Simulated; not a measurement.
**ZnS: response to strain**

Base system: ZnS in the wurtzite structure (space group P6_3mc, No. 186; a = 3.8061 Å, c = 6.2447 Å). Axes: x lies along a and z along c of the hexagonal cell.

Strains are applied to the cell and any free atomic positions relax; under biaxial strain the out-of-plane vector relaxes too.

Method: r2SCAN, without spin-orbit coupling.

Candidates:
(a) biaxial strain +2.28 %, plane normal [001]
(b) isotropic strain −2.71 %
(c) isotropic strain −2.62 %
(d) tensor shear ε_yz = −0.98 %
(e) isotropic strain −1.24 %

Before the change:

```
Property     Value
--------  --------
Pressure  0.00 GPa
```

Notes on the quantities. pressure: mean of the normal stresses, compression positive.

Problem. Order them by pressure, lowest first.

Solution. (a) biaxial strain +2.28 %, plane normal [001] (-2.26 GPa), (d) tensor shear ε_yz = −0.98 % (0.00 GPa), (e) isotropic strain −1.24 % (3.18 GPa), (c) isotropic strain −2.62 % (7.41 GPa), (b) isotropic strain −2.71 % (7.72 GPa)

Stability against distortions to lower symmetry was not tested.
